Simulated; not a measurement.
Consider HfSi (space group Pnma, No. 62).

```
HfSi
1.0
    6.82480     0.00000     0.00000
    0.00000     3.75728     0.00000
    0.00000     0.00000     5.20274
Hf Si
4 4
Direct
  0.67543   0.25000   0.37373
  0.32457   0.75000   0.62627
  0.82457   0.75000   0.87373
  0.17543   0.25000   0.12627
  0.54323   0.25000   0.85970
  0.45677   0.75000   0.14030
  0.95677   0.75000   0.35970
  0.04323   0.25000   0.64030
```

Computed with PBEsol (PAW; 420 eV plane waves; spin-orbit coupling left out), earlier PAW set.

Base values:

Pressure: 0.0 GPa

The change: the cell is scaled by 1.0020 in all directions, atoms relaxed at fixed cell.

Question: Predict the new energy relative to the base.

Answer: The energy stays essentially unchanged.

Question: Estimate the effect on the pressure.

Answer: The pressure (mean of the normal stresses, compression positive) goes from zero to -0.9 GPa.

The cells carry an imposed strain or load. Stability against distortions was not tested. All final runs are without spin polarisation.
